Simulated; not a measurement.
Substrate model: wurtzite AlN(10-10), 3x2 cell, 3 double layers, lowest double layer fixed; cell 9.3 x 10.0 Å; about 6 Å thick over the host's atoms, 24 atoms held. Calculation: PBE-D3(BJ) (plane waves to 420 eV, PAW). k mesh 1 x 1 x 1. The slab states were run without spin polarisation. A thicker slab, a larger cell or a denser mesh can move such energies by a tenth of an eV or more. Barriers come from a climbing-image nudged elastic band between relaxed ends, or a saddle search from its top (force threshold 0.05 eV/Å), without zero-point or thermal terms. The saddle order is not shown. The ends were relaxed from one prepared geometry each.

Elementary step: C2H4 binds by two atoms to two surface sites (to an N site 3.2 Å from the first).

Start:

| atom | x (Å) | y (Å) | z (Å) |
|---|---|---|---|
| Al(2) | 1.562 | 2.443 | 6.442 |
| N(3) | 1.575 | 4.342 | 6.378 |
| N(24) | 3.114 | 1.836 | 7.201 |
| Al(25) | 3.114 | 0.082 | 6.967 |
| Al(26) | 4.667 | 2.444 | 6.442 |
| N(27) | 4.654 | 4.342 | 6.377 |
| N(36) | 3.114 | 6.858 | 7.191 |
| Al(37) | 3.115 | 5.066 | 7.131 |
| C(b0) | 3.122 | 5.181 | 9.593 |
| C(b1) | 3.125 | 3.836 | 9.469 |
| H(b2) | 2.198 | 5.756 | 9.675 |
| H(b3) | 4.043 | 5.761 | 9.671 |
| H(b4) | 2.206 | 3.253 | 9.416 |
| H(b5) | 4.047 | 3.257 | 9.412 |

End:

| atom | x (Å) | y (Å) | z (Å) |
|---|---|---|---|
| Al(2) | 1.513 | 2.489 | 6.413 |
| N(3) | 1.566 | 4.354 | 6.348 |
| N(24) | 3.114 | 1.860 | 7.301 |
| Al(25) | 3.114 | 0.029 | 6.974 |
| Al(26) | 4.715 | 2.488 | 6.413 |
| N(27) | 4.662 | 4.354 | 6.348 |
| N(36) | 3.114 | 6.830 | 7.230 |
| Al(37) | 3.114 | 4.993 | 7.327 |
| C(b0) | 3.113 | 3.851 | 8.987 |
| C(b1) | 3.115 | 2.322 | 8.766 |
| H(b2) | 2.238 | 4.130 | 9.596 |
| H(b3) | 3.985 | 4.131 | 9.599 |
| H(b4) | 2.230 | 1.876 | 9.245 |
| H(b5) | 4.004 | 1.879 | 9.242 |

Question: Give the geometry at the top of the path.

Answer: 
| atom | x (Å) | y (Å) | z (Å) |
|---|---|---|---|
| Al(2) | 1.55 | 2.46 | 6.43 |
| N(3) | 1.58 | 4.34 | 6.37 |
| N(24) | 3.11 | 1.85 | 7.22 |
| Al(25) | 3.11 | 0.08 | 6.97 |
| Al(26) | 4.68 | 2.46 | 6.43 |
| N(27) | 4.65 | 4.34 | 6.37 |
| N(36) | 3.11 | 6.85 | 7.21 |
| Al(37) | 3.11 | 5.05 | 7.21 |
| C(b0) | 3.11 | 4.35 | 9.26 |
| C(b1) | 3.12 | 2.97 | 9.28 |
| H(b2) | 2.19 | 4.89 | 9.51 |
| H(b3) | 4.04 | 4.89 | 9.51 |
| H(b4) | 2.19 | 2.41 | 9.41 |
| H(b5) | 4.04 | 2.41 | 9.41 |
It lies 0.10 eV over the start.
